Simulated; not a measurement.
A structure of MoTe2 on HfS2 (HfS2 octahedral (1T); MoTe2 trigonal-prismatic (1H); facing Te atop S, which symmetry holds and which is mostly a maximum against sliding; layers strained to one cell) off equilibrium:

```yaml
crystal:
  lattice:
    - [3.61773, 0.00000, 0.00000]
    - [-1.80887, 3.13305, 0.00000]
    - [0.00000, 0.00000, 27.62000]
  atoms:
    - { symbol: S, position: [0.66667, 0.33333, 0.32585] }
    - { symbol: Hf, position: [0.00000, 0.00000, 0.37835] }
    - { symbol: S, position: [0.33333, 0.66667, 0.43085] }
    - { symbol: Te, position: [0.33333, 0.66667, 0.54308] }
    - { symbol: Mo, position: [0.00000, 0.00000, 0.60862] }
    - { symbol: Te, position: [0.33333, 0.66667, 0.67415] }
```

Calculation: PBE (plane waves to 420 eV, PAW). No spin–orbit coupling; the runs are not spin-polarised. Its k-point mesh 9×9×1, Fermi–Dirac width 0.01 eV. A dipole correction is on.

Q: What forces act on the atoms (eV/Å, in the order given)?

A: 
| atom | Fx | Fy | Fz |
|---|---|---|---|
| S1 | 0.000 | 0.000 | -0.157 |
| Hf2 | 0.000 | 0.000 | -0.124 |
| S3 | 0.000 | 0.000 | -0.492 |
| Te4 | 0.000 | 0.000 | 0.993 |
| Mo5 | 0.000 | 0.000 | 0.091 |
| Te6 | 0.000 | 0.000 | -0.311 |
